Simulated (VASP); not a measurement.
# Al3Sc: energy against strain

Al3Sc (L1_2, Pm-3m, 17.311 Å³/atom and stress up to 0.02 GPa in the relaxed cell, cube axes along x, y and z) under an equal strain ε along x and y, with z held. PBE in VASP (plane waves, PAW), 480 eV, 12×12×12 Γ-centred mesh, Methfessel-Paxton smearing 0.10 eV; ions are relaxed, or left where forces stay under 0.02 eV/Å, within the symmetry of each cell.

Here s stands for strain and y for E less E0.

| strain (%) | E less E0 (meV/atom) |
|---|---|
| -3.00 | ? |
| -1.50 | 5.66 |
| -1.00 | 2.49 |
| -0.50 | 0.62 |
| 0.00 | 0.00 |
| 0.50 | 0.57 |
| 1.00 | 2.28 |
| 1.50 | 5.08 |

Problem. Using a parabola, estimate the missing y at s = -3.00 from the other rows, showing the fit.

Solution. Least squares gives y = -0.001 - 0.1579·s + 2.3871·s². Residuals (row less fit): 0.053, -0.054, -0.055, 0.001, 0.053, 0.052, -0.053; standard error 0.065 (degrees of freedom: 4). Twice the quadratic coefficient over the volume, 2 × 2.3871 meV × 10⁴ × 0.1602 / 17.311 Å³, is the elastic constants 2(C11 + C12) = about 440 GPa. At the withheld row, y = -0.001 - 0.1579 × (-3.0) + 2.3871 × (-3.0)² = 21.957 meV/atom. The calculation gives 23.56 meV/atom, 1.603 meV/atom above the prediction (6.8 % of the range of y in the table). The row lies outside the fitted rows, so this is an extrapolation. From the scatter of the fitted rows alone, a prediction at this place has a standard error of 0.250 meV/atom, so the miss is 6.4 times that.

A polynomial of degree 3 through the 12 other runs of the series gives 23.53 there, so most of the miss is curvature that the fit leaves out. In a metal these values are sensitive to mesh and smearing; energies are taken to zero smearing, stresses follow the free energy. The runs aren't spin-polarised. Rows are the converged runs of the series near zero and its far end, less any whose ions stayed unrelaxed beside relaxed ones; series whose fitted rows scatter by over a few per cent of the range, as at a crossing or softening among them, aren't shown in this form. Most that stay on the fit to the last digits aren't either.
